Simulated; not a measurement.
A geometry from early in the relaxation of H2O on the 1x1 (100) surface of monoclinic HfO2 (cut with top plane 2 O), one in a 1x1 cell, started at the site 'hollow O-O-O over O at depth 6.8 Å'.

Host crystal: monoclinic HfO2, with a band gap (PBE, scalar-relativistic without spin-orbit coupling).

```xyz
27
Lattice="5.2120 0.0000 0.0000 0.0000 5.3525 0.0000 0.0000 0.0000 28.5000" Properties=species:S:1:pos:R:3 pbc="T T T"
O      0.9709     4.6212     9.5845
O      1.6351     1.9450     9.5845
Hf     0.3801     0.8579    10.6268
Hf     2.2260     3.5341    10.6268
O      3.8514     4.8211    11.3841
O      3.9666     2.1448    11.3841
O      1.2676     2.3508    12.0762
O      1.3384     5.0271    12.0762
Hf     2.8852     0.9369    12.8417
Hf     4.9328     3.6131    12.8417
O      3.4765     2.6859    13.8904
O      4.3415     0.0097    13.8904
O      0.8848     3.6043    14.6188
O      1.7488     0.9263    14.6259
Hf     0.2824    -0.0117    15.6681
Hf     2.3458     2.6746    15.6824
O      3.9136     3.9099    16.4961
O      3.9750     1.2590    16.4677
O      1.2646     1.4522    17.1274
O      1.3700     4.1437    17.1401
Hf     2.9731     0.0584    17.8138
Hf     4.8558     2.7338    18.0754
O      3.4962     1.6355    18.9739
O      4.1476     4.3418    19.0047
O      0.9038     2.5115    20.1325
H      1.4227     3.2982    20.4564
H      1.6153     1.8202    20.1853
```

Model: 27-atom slab, 9.3 Å thick at the start under the adsorbate (thin: gaps and levels are the slab's own), 4x4x1 mesh, Fermi-Dirac 0.01 eV, dipole correction, one frame; no symmetry held; no spin, no spin-orbit, no U, no dispersion correction.

**Question.** Which of the free atoms feel forces over three tenths of the largest in PBE, and what are they? Held atoms (counted from 1): 1, 2, 3, 4, 5, 6, 7, 8, 9, 10, 11, 12.

**Answer.** 

```tsv
atom	Fx (eV/Å)	Fy	Fz
O25	1.09	0.37	0.29
H26	-0.73	-0.58	-0.44
H27	-0.24	0.37	-0.43
```
